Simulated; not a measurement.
```yaml
crystal:
  lattice:
    - [2.98602, 0.00000, 0.00000]
    - [-1.49301, 2.58597, 0.00000]
    - [0.00000, 0.00000, 5.41948]
  atoms:
    - { symbol: Cd, position: [0.33333, 0.66667, 0.75000] }
    - { symbol: Cd, position: [0.66667, 0.33333, 0.25000] }
```

A single point on Cd with a change (pressure 4.5 GPa), its geometry relaxed under that load with scalar-relativistic PBE, without spin-orbit coupling.

Level of theory: DFT with PBE, PAW potentials and a 420 eV plane-wave cutoff, noncollinear with spin-orbit coupling. Settings: 18×18×8 k-points, 0.05 eV Fermi–Dirac smearing.

### Question
Predict the band gap and pressure.

### Answer
The band gap is zero. The pressure comes out as 4.3 GPa.

Single points use the geometry relaxed with PBE. Load acts through the strain it causes; cell and atoms are relaxed under it. Stability against distortions was not tested. The cell was made from Cd in the hcp (Mg type) structure (space group P6_3/mmc, No. 194) by this change: pressure 4.5 GPa.
